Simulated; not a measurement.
Results of r²SCAN (PAW) for SiF4 (I-43m, No. 217, 5 atoms in the cell).

The input as run:

Input:
```yaml
crystal:
  lattice:
    - [-2.7190324591, 2.7190324591, 2.7190324591]
    - [2.7190324591, -2.7190324591, 2.7190324591]
    - [2.7190324591, 2.7190324591, -2.7190324591]
  atoms:
    - { symbol: Si, position: [0.0, 0.0, 0.0] }
    - { symbol: F, position: [0.6641107615, 0.6641107615, 0.6641107615] }
    - { symbol: F, position: [0.0, 0.0, 0.3358892385] }
    - { symbol: F, position: [0.0, 0.3358892385, 0.0] }
    - { symbol: F, position: [0.3358892385, 0.0, 0.0] }
basis:
  ecutwfc: 560
  ecutrho_ratio: 4
  xc_grid: 3
kpoints:
  mp_grid: { grid: [10, 10, 10] }
hamiltonian:
  xc: r2scan
  dispersion: none
  pseudopotentials: { kind: paw }
scf:
  occupations: { method: fermi_dirac, width: 0.01 }
output:
  forces: true
  stress: true
  eigenvalues: true
relax:
  f_tol: 0.004
  escape_saddle: false
  max_steps: 80
```

The run printed, among other lines:

```
WARN output.stress: scf.convergence.dr2_threshold = 1.6e-8 eV (the default of a walk held to its f_tol) is looser than the 5e-10 eV advised for a printed …
Relaxation: its limit of steps is 80 (relax.max_steps)
Crystal: 5 atoms, lattice volume = 80.409 Å³
Basis set: ecut = 560 eV, 2491 PW (Γ), exchange–correlation on 120×120×120 points (27 copies of the dense FFT grid, shifted against one another)
Bands: 21, of which v1, the nominal top of the filled ones, is band 16 counted from 1 (15 counted from 0)
Symmetry: 24 space group operations
Space group: I-43m (ITA 217), of the structure as read, at distance tolerance 4.3e-5 Å
k-points: 47 of 1000 (time reversal used)
Functional: x = r2scan, c = r2scan; τ floored in thin density (d = 2e-4 eV/Å³)
SCF iter   1: F=—  HF=-3883.286052 eV  |F-HF|=—  |Δ(HF+E_count)|=         —  Δρ=8.84e-3  dr2=6.35e-2  dr2_τ=2.85e-1
SCF iter   2: F=—  HF=-3883.370062 eV  |F-HF|=—  |Δ(HF+E_count)|=   8.40e-2  Δρ=4.36e-3  dr2=7.64e-3  dr2_τ=1.43e-3
  ...
SCF 1 converged in 6 iterations: F = -3883.368993 eV  dr2 = 1.74e-7
Crystal: 5 atoms, lattice volume = 80.409 Å³
Initial density: handed on by an earlier stage of this run
  ...
SCF 4 converged in 4 iterations: F = -3883.402807 eV  dr2 = 1.93e-9
relax step   4: F+E_penalty+E_count = -3883.40280723 eV  Δ(F+E_penalty+E_count) = -3.841e-7 eV  max|allowed force component| = 1.322e-2 eV/Å  Δτ_max = 0.0000 Å  (4 SCF iters, accepted)
Crystal: 5 atoms, lattice volume = 80.409 Å³
SCF 5 converged in 4 iterations: F = -3883.402829 eV  dr2 = 1.26e-8
relax step   5: F+E_penalty+E_count = -3883.40282856 eV  Δ(F+E_penalty+E_count) = -2.133e-5 eV  max|allowed force component| = 4.728e-3 eV/Å  Δτ_max = 0.0007 Å  (4 SCF iters, accepted)
Crystal: 5 atoms, lattice volume = 80.409 Å³
SCF 6 converged in 3 iterations: F = -3883.402832 eV  dr2 = 7.54e-9
relax step   6: F+E_penalty+E_count = -3883.40283171 eV  Δ(F+E_penalty+E_count) = -3.155e-6 eV  max|allowed force component| = 2.264e-5 eV/Å  Δτ_max = 0.0002 Å  (3 SCF iters, accepted)
Crystal: 5 atoms, lattice volume = 80.409 Å³
SCF iter   1: F=—  HF=-3883.402832 eV  |F-HF|=—  |Δ(HF+E_count)|=         —  Δρ=4.33e-6  dr2=7.54e-9  dr2_τ=1.98e-9
SCF iter   2: F=-3883.402832 eV  HF=-3883.402832 eV  |F-HF|=2.89e-10  |Δ(HF+E_count)|=  5.28e-11  Δρ=1.65e-6  dr2=8.51e-10  dr2_τ=1.08e-10
SCF 7 converged in 2 iterations: F = -3883.402832 eV  dr2 = 8.51e-10
SCF converged after 2 iterations
Free energy (F): -3883.402832 eV
Internal energy: -3883.402832 eV  (E = F + TS)
E sigma→0 (E₀):  -3883.402832 eV
Fermi energy:    0.598301 eV
--- Forces (eV/Å), atoms counted from 1 ---
  atom   1  Si    -0.00000000    -0.00000000     0.00000000
  atom   2  F      0.00001118     0.00001118     0.00001118
  atom   3  F     -0.00001118    -0.00001118     0.00001118
  atom   4  F     -0.00001118     0.00001118    -0.00001118
  atom   5  F      0.00001118    -0.00001118    -0.00001118
--- Stress (GPa, compression-positive) ---
       -0.255234       0.000000      -0.000000
        0.000000      -0.255234       0.000000
        0.000000       0.000000      -0.255234
  P = ⅓ Tr σ = -0.2552 GPa (-2.552 kbar)
```

The cell is one volume of an energy–volume scan, off the minimum.

The PAW data were made under PBE.

Note: the relaxation could not lower the start's symmetry, so the cell can be a saddle point above a distorted one.
